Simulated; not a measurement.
```yaml
crystal:
  lattice:
    - [4.23747, 0.00000, 0.00000]
    - [0.00000, 5.98996, 0.00000]
    - [0.00000, 0.00000, 28.56981]
  atoms:
    - { symbol: Zn, position: [0.00000, 0.98627, 0.99808] }
    - { symbol: Se, position: [0.50000, 0.22208, 0.00043] }
    - { symbol: Zn, position: [0.50000, 0.48435, 0.06825] }
    - { symbol: Se, position: [0.00000, 0.72531, 0.06712] }
    - { symbol: Zn, position: [0.00000, 0.98288, 0.13648] }
    - { symbol: Se, position: [0.50000, 0.22463, 0.13698] }
    - { symbol: Zn, position: [0.50000, 0.48324, 0.20578] }
    - { symbol: Se, position: [0.00000, 0.72518, 0.20578] }
    - { symbol: Zn, position: [0.00000, 0.98288, 0.27507] }
    - { symbol: Se, position: [0.50000, 0.22463, 0.27458] }
    - { symbol: Zn, position: [0.50000, 0.48435, 0.34331] }
    - { symbol: Se, position: [0.00000, 0.72531, 0.34443] }
    - { symbol: Zn, position: [0.00000, 0.98627, 0.41347] }
    - { symbol: Se, position: [0.50000, 0.22208, 0.41113] }
    - { symbol: Hg, position: [0.50000, 0.51488, 0.48292] }
    - { symbol: S, position: [0.00000, 0.77056, 0.48235] }
    - { symbol: Hg, position: [0.00000, 0.02174, 0.55690] }
    - { symbol: S, position: [0.50000, 0.27131, 0.55809] }
    - { symbol: Hg, position: [0.50000, 0.52262, 0.63196] }
    - { symbol: S, position: [0.00000, 0.77258, 0.63138] }
    - { symbol: Hg, position: [0.00000, 0.02147, 0.70578] }
    - { symbol: S, position: [0.50000, 0.27169, 0.70578] }
    - { symbol: Hg, position: [0.50000, 0.52262, 0.77960] }
    - { symbol: S, position: [0.00000, 0.77258, 0.78018] }
    - { symbol: Hg, position: [0.00000, 0.02174, 0.85466] }
    - { symbol: S, position: [0.50000, 0.27131, 0.85347] }
    - { symbol: Hg, position: [0.50000, 0.51488, 0.92863] }
    - { symbol: S, position: [0.00000, 0.77056, 0.92920] }
```

Computed with PBE (plane waves to 420 eV, PAW). Spin–orbit coupling is left out; with elements this heavy it can move edges by tenths of an eV. Its k-point mesh 7×5×1, Fermi–Dirac width 0.01 eV.

Problem. This cell holds two materials in layers. Name them, and give its gap.

Solution. A (110) superlattice of 7 layers of ZnSe and 7 of HgS (both in the zinc blende type), in-plane lattice that of HgS; the cell holds Zn7Se7Hg7S7 (HgS held in this type, which need not be the stable form).
The strain of bulk ZnSe held on this lattice, in plane and along the normal comes out as +4.53 and +4.49 %, then -2.64 %. The PBE gap of the superlattice over the mesh and listed points off it is under 0.05 eV.
